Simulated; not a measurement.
We consider CdI2 (P3m1, No. 156, 9 atoms in the cell; start mp-570437; a measured phase of this formula has another space group), described by PBE-D3(BJ) (plane waves, PAW).

Settings: plane-wave cutoff 500 eV, 12×12×2 k mesh (along the axes of the cell as run), Fermi–Dirac smearing 0.05 eV, scalar-relativistic PAW data made under PBE.

Cell (relaxed at this level):

```
CdI2
1.0
    4.24171     0.00000     0.00000
   -2.12086     3.67343     0.00000
    0.00000     0.00000    20.47521
Cd I
3 6
Direct
  0.00000   0.00000   0.08334
  0.33333   0.66667   0.41677
  0.33333   0.66667   0.74985
  0.00000   0.00000   0.66537
  0.66667   0.33333   0.83438
  0.66667   0.33333   0.16787
  0.00000   0.00000   0.33227
  0.33333   0.66667   0.99886
  0.66667   0.33333   0.50129
```

### Question
Estimate the band gap that the calculation returns.

### Answer

band gap: 2.23 eV (on the SCF k mesh)

Note: the relaxation could not lower the start's symmetry, so the cell can be a saddle point above a distorted one.

Spin–orbit coupling is not included; with these elements it can move the gap by several tenths of an eV or more.

Static lattice: no zero-point or thermal effects.

It cost around 8 core-minutes (rough) of CPU time.

A start named mp-… is a Materials Project structure, which need not be a measured phase.
